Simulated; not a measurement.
Start of a relaxation of (In,Cd)(P,S) alloy cell CdInPS (zinc blende start), prepared with a machine-learned potential:

```
CELL_PARAMETERS angstrom
     -0.00240     5.97877     5.97877
      5.97132     0.00226     5.97411
      5.97350     5.97629     0.00009
ATOMIC_POSITIONS crystal
  Cd 0.99554 0.01301 0.00278
  Cd 0.99799 0.00247 0.49237
  In 0.01517 0.48607 0.99229
  Cd 0.00702 0.49693 0.50497
  Cd 0.48887 0.01734 0.99566
  In 0.49701 0.01922 0.49326
  In 0.50024 0.48782 0.00780
  In 0.48955 0.48895 0.50920
  P  0.12451 0.12562 0.12511
  S  0.13316 0.12242 0.62245
  S  0.12752 0.62195 0.12286
  P  0.12433 0.62601 0.62609
  P  0.62513 0.12253 0.12646
  P  0.62548 0.12442 0.62491
  S  0.62622 0.61923 0.12731
  S  0.62227 0.62600 0.62647
```

Method: PBE (plane waves to 420 eV, PAW). Spin–orbit coupling is left out. Its k-point mesh 4×4×4, Fermi–Dirac width 0.01 eV.

Held fixed: nothing of the cell; free forces relaxed under 0.03 eV/Å.

What does it relax into, and how much energy is released?

The energy falls by 0.119 eV, and the end has space group P1.

```
CELL_PARAMETERS angstrom
     -0.00985     6.01622     5.97261
      5.94407     0.02169     5.94108
      5.95895     5.99955     0.00680
ATOMIC_POSITIONS crystal
  Cd 0.99687 0.01606 0.00148
  Cd 0.99634 0.01389 0.49270
  In 0.01741 0.47921 0.98921
  Cd 0.01271 0.49961 0.50438
  Cd 0.48286 0.01688 0.99589
  In 0.50204 0.02154 0.49090
  In 0.50217 0.47886 0.00998
  In 0.48285 0.48596 0.51326
  P  0.12346 0.11982 0.13175
  S  0.13296 0.12406 0.62301
  S  0.12942 0.62285 0.11856
  P  0.11829 0.64289 0.62306
  P  0.62918 0.11090 0.12320
  P  0.62996 0.12066 0.62942
  S  0.62464 0.61957 0.12607
  S  0.61883 0.62723 0.62714
```
